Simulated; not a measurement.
The reference is Mg2FeH6 (space group Fm-3m, No. 225; non-magnetic).

```
Mg2FeH6
1.0
    0.00000     3.17202     3.17202
    3.17202     0.00000     3.17202
    3.17202     3.17202     0.00000
Mg Fe H
2 1 6
Direct
  0.25000   0.25000   0.25000
  0.75000   0.75000   0.75000
  0.00000   0.00000   0.00000
  0.75561   0.24439   0.75561
  0.24439   0.75561   0.24439
  0.75561   0.24439   0.24439
  0.24439   0.75561   0.75561
  0.75561   0.75561   0.24439
  0.24439   0.24439   0.75561
```

Cartesian axes are those of the cell as printed.

Calculations: PBEsol (PAW, no SOC).

Modification: uniaxial strain ε_xx = +1.02 %, all other strain components held at zero, atoms relaxed at fixed cell.

Stress of the strained cell less that of the base (GPa, compression positive):
```
  -1.73    0.00    0.00
   0.00   -0.39    0.00
   0.00    0.00   -0.39
```

Q: Which relaxed-ion elastic constants does this give?

A: −Δσ_ii/ε with ε = 0.0102: C11 ≈ 169 GPa, C12 ≈ 38 GPa and C13 ≈ 38 GPa.

No symmetry-breaking start was tried, so stability is untested. Seeded moments were not kept for the base. All final runs are without spin polarisation.
